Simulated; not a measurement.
A calculation on ZrMo₂ (Fd-3m, No. 227) returned lattice constant a 7.610 Å, cohesive energy 6.41 eV/atom.

Task: Which level of theory produced these numbers?
(A) LDA
(B) PBEsol
(C) PBE
(D) PBE-D3(BJ)

Result: C, PBE

The others give: PBEsol 7.532 Å, 7.14 eV/atom; PBE-D3(BJ) 7.533 Å, 7.05 eV/atom; LDA 7.481 Å, 7.99 eV/atom.

Unless a cell is named, each level is at its own relaxed cell (LDA 17.45, PBE 18.36, PBE-D3(BJ) 17.81, PBEsol 17.80 Å³/atom).

Caveats: the relaxation could not lower the start's symmetry, so the cell can be a saddle point above a distorted one (PBEsol, PBE-D3(BJ), LDA, PBE). The program's density-functional and Hartree–Fock values are scalar-relativistic unless marked +SOC, with PAW data made under PBE.
